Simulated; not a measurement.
Starting structure for a constructed model of the (111) surface of fcc Al, (√3x√3)R30° layer of O, one a cell, on the site that continues the host's stacking (bottom of the slab: a bare face, its two planes held).

```
CELL_PARAMETERS angstrom
      4.28715     2.47518     0.00000
     -4.28715     2.47518     0.00000
      0.00000     0.00000    29.00000
ATOMIC_POSITIONS crystal
  Al 0.00000 0.66667 0.27965
  Al 0.33333 0.33333 0.27965
  Al 0.66667 0.00000 0.27965
  Al 0.00000 0.33333 0.36012
  Al 0.33333 0.00000 0.36012
  Al 0.66667 0.66667 0.36012
  Al 0.00000 0.00000 0.44059
  Al 0.33333 0.66667 0.44059
  Al 0.66667 0.33333 0.44059
  Al 0.00000 0.66667 0.52106
  Al 0.33333 0.33333 0.52106
  Al 0.66667 0.00000 0.52106
  Al 0.00000 0.33333 0.60153
  Al 0.33333 0.00000 0.60153
  Al 0.66667 0.66667 0.60153
  Al 0.00000 0.00000 0.68200
  Al 0.33333 0.66667 0.68200
  Al 0.66667 0.33333 0.68200
  O  0.00000 0.66667 0.72035
```

Calculation: PBE (plane waves to 420 eV, PAW).

Model: 19-atom slab, 12.8 Å thick at the start with caps and adatoms (thin: gaps and levels are the slab's own), 9x9x1 mesh, Fermi-Dirac 0.1 eV, dipole correction, 6 atoms held, the rest relaxed; held to the start's symmetry, so lower structures may exist; no spin, no spin-orbit, no U. Held atoms (counted from 1): 1, 2, 3, 4, 5, 6.

Question: Which atoms move most when this structure relaxes, how far, and what energy is gained?

Answer: the energy falls by 0.33 eV. It is one candidate, not shown to be the stable structure of the face. Moves over a fifth of the largest (Å, atoms counted from 1):

| atom | Δx | Δy | Δz |
|---|---|---|---|
| O19 | 0.00 | 0.00 | -0.28 |

Path of the relaxation:

```json
[
 {"step": "1", "E − E_final (eV)": "0.335", "largest force component (eV/Å)": "2.357"},
 {"step": "2", "E − E_final (eV)": "0.134", "largest force component (eV/Å)": "1.464"},
 {"step": "3", "E − E_final (eV)": "0.017", "largest force component (eV/Å)": "0.441"},
 {"step": "4", "E − E_final (eV)": "0.000", "largest force component (eV/Å)": "0.020"},
 {"step": "5", "E − E_final (eV)": "0.000", "largest force component (eV/Å)": "0.021"},
 {"step": "6", "E − E_final (eV)": "0.000", "largest force component (eV/Å)": "0.004"}
]
```
